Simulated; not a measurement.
Start of a relaxation of zinc blende GaN, (111) cell, strained to AlN (GaN held in this type, which need not be the stable form; held in plane at the lattice of AlN):

```xyz
6
Lattice="3.1135 0.0000 0.0000 -1.5567 2.6963 0.0000 0.0000 0.0000 8.0684" Properties=species:S:1:pos:R:3 pbc="T T T"
Ga     0.0000     0.0000     0.0000
N      0.0000     0.0000     2.0171
Ga     0.0000     1.7976     2.6895
N      0.0000     1.7976     4.7066
Ga     1.5567     0.8988     5.3789
N      1.5567     0.8988     7.3960
```

All values below come from PBE (plane waves to 420 eV, PAW). Spin–orbit coupling is left out. Its k-point mesh 12×12×4, Fermi–Dirac width 0.01 eV.

Held fixed: cell quantities a, b, angles; free forces relaxed under 0.01 eV/Å.

### Question
What does it relax into, and how much energy is released?

### Answer
The energy falls by 0.042 eV, and the end has space group R3m, which the start had and the run cannot lower.

```xyz
6
Lattice="3.1135 0.0000 0.0000 -1.5567 2.6963 0.0000 0.0000 0.0000 7.9877" Properties=species:S:1:pos:R:3 pbc="T T T"
Ga     0.0000     0.0000     0.0192
N      0.0000     0.0000     1.9777
Ga     0.0000     1.7976     2.6817
N      0.0000     1.7976     4.6403
Ga     1.5567     0.8988     5.3443
N      1.5567     0.8988     7.3029
```
